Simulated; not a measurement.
This concerns the energy of the reaction as written. Reaction: 24 SiO2 (quartz) + 32 GaAs (zinc blende) → cell A + cell B. Negative: the products are lower in energy.

Cell A: a cell of 72 sites of SiO2 (quartz, P3₂21) with composition GaSi24O48, with 8 sites empty, 0 held by another element and 9 atoms off the sites; atoms over 4.5 Å from these centres sit 0.18 Å off their sites on average, so the host itself has distorted; an odd number of electrons; spin state with PBE: net moment 1.0 μB a cell, k-point mesh 3×3×2.
```xyz
73
Lattice="10.0438 0.0000 0.0000 -5.0219 8.6982 0.0000 0.0000 0.0000 11.0201" Properties=species:S:1:pos:R:3 pbc="T T T"
Si    -1.0344     2.2348     1.8155
Si     1.4618     2.2039    -0.0968
Si     2.5097    -0.0132     3.5753
O     -0.8083     3.2930     3.0307
O      0.3779     1.9256     1.0807
O      1.1491     3.5285     4.8546
O      3.5142     0.8759     2.6614
O      1.4490     0.9418     4.3511
O      2.9116     2.4704     0.5920
Si    -1.4128     2.1569     7.2794
Si     1.0826     2.0116     5.5086
Si     2.5183    -0.1736     9.2625
O     -0.8250     3.3886     8.1574
O     -0.4220     1.7774     6.0534
O      1.0515     3.5275    10.0751
O      3.5826     0.5070     8.2615
O      1.5115     0.9245     9.9278
O      2.0722     1.8665     6.7868
Si    -3.5281     6.3415     1.7397
Si    -1.0344     6.4634     0.0212
Si     0.1407     4.3420     3.8315
O     -3.3715     7.6794     2.6412
O     -2.0998     5.8806     1.1088
O     -1.6104     7.8444     4.6311
O      1.0515     5.1707     2.7817
O     -0.8250     5.3095     4.6993
O      0.3779     6.7726     0.7560
Si    -3.9592     6.4321     7.3372
Si    -1.4128     6.5413     5.5773
Si     0.1407     4.3561     9.0252
O     -3.4202     7.4104     8.5067
O     -2.8258     6.0781     6.2280
O     -1.6410     7.8441    10.4603
O      1.1491     5.1697     8.0022
O     -0.8083     5.4051     9.8261
O     -0.4220     6.9208     6.8033
Si     3.9259     2.2068     1.8332
Si     6.5157     2.3567     0.0970
Si     7.5402     0.1736     3.5942
O      3.8903     3.4994     2.8280
O      5.4385     2.0225     1.2682
O      5.6049     3.6833     4.8566
O      8.4028     0.8541     2.3964
O      6.6236     1.2878     4.3501
O      7.9440     2.8176     0.7279
Si     3.6376     1.8867     7.3696
Si     6.0846     2.2661     5.5195
Si     7.5316     0.0132     9.2815
O      3.9979     2.9873     8.5874
O      4.8391     1.5528     6.2910
O      6.0287     3.6104    10.2040
O      8.4334     0.8537     8.2257
O      6.6723     1.0187    10.2156
O      7.2180     2.6201     6.6287
Si     1.4618     6.4943     1.9334
Si     3.9259     6.4913     0.0035
Si     4.8854     4.4995     3.6374
O      1.5115     7.7737     2.9290
O      2.9116     6.2278     1.2447
O      3.5826     8.1912     4.5952
O      6.0287     5.0878     2.6528
O      3.9979     5.7109     4.2694
O      5.4385     6.6757     0.5684
Si     1.0826     6.6865     7.3481
Si     3.6376     6.8115     5.4871
Si     4.8854     4.1987     9.2194
O      1.4490     7.7564     8.5056
O      2.0722     6.8317     6.0700
O      3.5142     7.8223    10.1954
O      5.6049     5.0148     8.0001
O      3.8903     5.1988    10.0288
O      4.8391     7.1454     6.5657
Ga     3.3606     4.3491     6.4284
```

Cell B: a supercell of 64 sites of GaAs (zinc blende, F-43m) with one empty Ga site amid 4 As; an odd number of electrons; spin state with PBE: no moments, k-point mesh 2×2×2.
```yaml
crystal:
  lattice:
    - [11.49285, 0.00000, 0.00000]
    - [0.00000, 11.49285, 0.00000]
    - [0.00000, 0.00000, 11.49285]
  atoms:
    - { symbol: Ga, position: [0.00000, 0.00000, 0.00000] }
    - { symbol: Ga, position: [0.00035, 0.25091, 0.25091] }
    - { symbol: Ga, position: [0.25091, 0.00035, 0.25091] }
    - { symbol: Ga, position: [0.25091, 0.25091, 0.00035] }
    - { symbol: As, position: [0.12525, 0.12525, 0.12525] }
    - { symbol: As, position: [0.12668, 0.37549, 0.37549] }
    - { symbol: As, position: [0.37549, 0.12668, 0.37549] }
    - { symbol: As, position: [0.37549, 0.37549, 0.12668] }
    - { symbol: Ga, position: [0.00000, 0.00000, 0.50000] }
    - { symbol: Ga, position: [0.99965, 0.25091, 0.74909] }
    - { symbol: Ga, position: [0.25091, 0.99965, 0.74909] }
    - { symbol: Ga, position: [0.25525, 0.25525, 0.50389] }
    - { symbol: As, position: [0.12601, 0.12601, 0.62492] }
    - { symbol: As, position: [0.12601, 0.37508, 0.87399] }
    - { symbol: As, position: [0.37508, 0.12601, 0.87399] }
    - { symbol: As, position: [0.38821, 0.38821, 0.61179] }
    - { symbol: Ga, position: [0.00000, 0.50000, 0.00000] }
    - { symbol: Ga, position: [0.99965, 0.74909, 0.25091] }
    - { symbol: Ga, position: [0.25525, 0.50389, 0.25525] }
    - { symbol: Ga, position: [0.25091, 0.74909, 0.99965] }
    - { symbol: As, position: [0.12601, 0.62492, 0.12601] }
    - { symbol: As, position: [0.12601, 0.87399, 0.37508] }
    - { symbol: As, position: [0.38821, 0.61179, 0.38821] }
    - { symbol: As, position: [0.37508, 0.87399, 0.12601] }
    - { symbol: Ga, position: [0.00000, 0.50000, 0.50000] }
    - { symbol: Ga, position: [0.00035, 0.74909, 0.74909] }
    - { symbol: Ga, position: [0.25525, 0.49611, 0.74475] }
    - { symbol: Ga, position: [0.25525, 0.74475, 0.49611] }
    - { symbol: As, position: [0.12668, 0.62451, 0.62451] }
    - { symbol: As, position: [0.12525, 0.87475, 0.87475] }
    - { symbol: As, position: [0.37549, 0.62451, 0.87332] }
    - { symbol: As, position: [0.37549, 0.87332, 0.62451] }
    - { symbol: Ga, position: [0.50000, 0.00000, 0.00000] }
    - { symbol: Ga, position: [0.50389, 0.25525, 0.25525] }
    - { symbol: Ga, position: [0.74909, 0.99965, 0.25091] }
    - { symbol: Ga, position: [0.74909, 0.25091, 0.99965] }
    - { symbol: As, position: [0.62492, 0.12601, 0.12601] }
    - { symbol: As, position: [0.61179, 0.38821, 0.38821] }
    - { symbol: As, position: [0.87399, 0.12601, 0.37508] }
    - { symbol: As, position: [0.87399, 0.37508, 0.12601] }
    - { symbol: Ga, position: [0.50000, 0.00000, 0.50000] }
    - { symbol: Ga, position: [0.49611, 0.25525, 0.74475] }
    - { symbol: Ga, position: [0.74909, 0.00035, 0.74909] }
    - { symbol: Ga, position: [0.74475, 0.25525, 0.49611] }
    - { symbol: As, position: [0.62451, 0.12668, 0.62451] }
    - { symbol: As, position: [0.62451, 0.37549, 0.87332] }
    - { symbol: As, position: [0.87475, 0.12525, 0.87475] }
    - { symbol: As, position: [0.87332, 0.37549, 0.62451] }
    - { symbol: Ga, position: [0.50000, 0.50000, 0.00000] }
    - { symbol: Ga, position: [0.49611, 0.74475, 0.25525] }
    - { symbol: Ga, position: [0.74475, 0.49611, 0.25525] }
    - { symbol: Ga, position: [0.74909, 0.74909, 0.00035] }
    - { symbol: As, position: [0.62451, 0.62451, 0.12668] }
    - { symbol: As, position: [0.62451, 0.87332, 0.37549] }
    - { symbol: As, position: [0.87332, 0.62451, 0.37549] }
    - { symbol: As, position: [0.87475, 0.87475, 0.12525] }
    - { symbol: Ga, position: [0.50389, 0.74475, 0.74475] }
    - { symbol: Ga, position: [0.74475, 0.50389, 0.74475] }
    - { symbol: Ga, position: [0.74475, 0.74475, 0.50389] }
    - { symbol: As, position: [0.61179, 0.61179, 0.61179] }
    - { symbol: As, position: [0.62492, 0.87399, 0.87399] }
    - { symbol: As, position: [0.87399, 0.62492, 0.87399] }
    - { symbol: As, position: [0.87399, 0.87399, 0.62492] }
```

Reference: SiO2 (quartz, P3₂21), 72 atoms in the cell, the relaxed perfect crystal repeated, atoms not moved again, k-point mesh 3×3×2 on the run's own vectors.

Reference: GaAs (zinc blende, F-43m), 64 atoms in the cell, the relaxed perfect crystal repeated, atoms not moved again, k-point mesh 2×2×2 on the run's own vectors.

Computed with an electronic-structure code (plane waves, PAW), the program's default PAW set, cutoff 420 eV, 500 eV for r2SCAN. The structures are at rest with PBE, within the held lattices; other levels are single points on them. Neutral cells; Fermi-Dirac smearing of at most 0.05 eV in the solids, energies taken to zero width. The lattices are those relaxed with PBE, so at other levels the solids can be strained, which adds to the spread. Larger cells are relaxed from a start prepared with the learned potential CHGNet, on a coarser mesh till forces fall under 0.03 eV/Å, which some starts already meet. A dispersion term (D3(BJ), or D4 for r2SCAN) was computed beside these levels and is taken off wherever the name lacks it. The PAW files were made for PBE and serve at the other functionals too. Space groups of crystals are read within 0.01 Å. Nuclei at rest; no vibrational terms. The structures are the rest points that the relaxations reached, not proven lowest. No search over spin orders was made beyond those shown. No correction for cell size. The host distorts throughout a defect's cell, so the value holds the energy of that distortion too. Cell A has symmetry C2 within 0.02 Å and got no random move, so less symmetric positions, which may lie lower, weren't tried. Cell B has symmetry P-43m within 0.02 Å and got no random move, so less symmetric positions, which may lie lower, weren't tried.

### Question
What value does PBE give?

### Answer
7.60 eV, for 24 SiO2 (quartz) + 32 GaAs (zinc blende) → cell A + cell B.

### Question
How does the value move with the functional?

### Answer
| Functional | value (eV) | less PBE |
|---|---|---|
| r2SCAN | 8.62 | 1.02 |

The levels shown span 1.02 eV, from PBE (7.60) to r2SCAN (8.62).

The program is a first-principles code.
